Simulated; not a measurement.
Starting structure for Ni on the 1x1 (111) surface of fcc Au (the real clean face reconstructs), one in a 2x2 cell, started at the site 'bridge Au-Au (span 2.9 Å)'.

```xyz
17
Lattice="5.8792 0.0000 0.0000 -2.9396 5.0915 0.0000 0.0000 0.0000 26.5000" Properties=species:S:1:pos:R:3 pbc="T T T"
Au     0.0000     1.6972     9.6496
Au    -1.4698     4.2429     9.6496
Au     2.9396     1.6972     9.6496
Au     1.4698     4.2429     9.6496
Au     1.4698     0.8486    12.0651
Au     0.0000     3.3943    12.0651
Au     4.4094     0.8486    12.0651
Au     2.9396     3.3943    12.0651
Au     0.0000     0.0000    14.4349
Au    -1.4698     2.5458    14.4349
Au     2.9396     0.0000    14.4349
Au     1.4698     2.5458    14.4349
Au     0.0000     1.6972    16.8504
Au    -1.4698     4.2429    16.8504
Au     2.9396     1.6972    16.8504
Au     1.4698     4.2429    16.8504
Ni     0.7349     0.4243    19.0704
```

Calculation: PBE (plane waves to 420 eV, PAW).

Set-up: 17 atoms, 7.2 Å thick at the start under the adsorbate (thin: gaps and levels are the slab's own); mesh 6x6x1; 0.1 eV smearing; dipole correction on; 8 atoms held, the rest relaxed; held to the start's symmetry, so lower structures may exist; spin-polarised, no spin-orbit, no U, no dispersion correction. Held atoms (counted from 1): 1, 2, 3, 4, 5, 6, 7, 8.

**Question.** Which atoms move most when this structure relaxes, how far, and what energy is gained?

**Answer.** the energy falls by 0.57 eV. The run ends with a moment of 0.5 μB a cell. At the end it is bonded to 3 Au. In PBE it is, or lies within 0.03 eV of, the lowest of the starts that converged. Moves over a fifth of the largest (Å, atoms counted from 1):

| atom | Δx | Δy | Δz |
|---|---|---|---|
| Ni17 | 0.72 | 0.42 | -0.43 |

Path of the relaxation:

```json
[
 {"step": "1", "E − E_final (eV)": "0.567", "largest force component (eV/Å)": "1.497"},
 {"step": "2", "E − E_final (eV)": "0.294", "largest force component (eV/Å)": "0.713"},
 {"step": "4", "E − E_final (eV)": "0.147", "largest force component (eV/Å)": "0.228"},
 {"step": "5", "E − E_final (eV)": "0.105", "largest force component (eV/Å)": "0.144"},
 {"step": "6", "E − E_final (eV)": "0.063", "largest force component (eV/Å)": "0.159"},
 {"step": "7", "E − E_final (eV)": "0.034", "largest force component (eV/Å)": "0.251"},
 {"step": "9", "E − E_final (eV)": "0.001", "largest force component (eV/Å)": "0.018"},
 {"step": "10", "E − E_final (eV)": "0.000", "largest force component (eV/Å)": "0.010"}
]
```
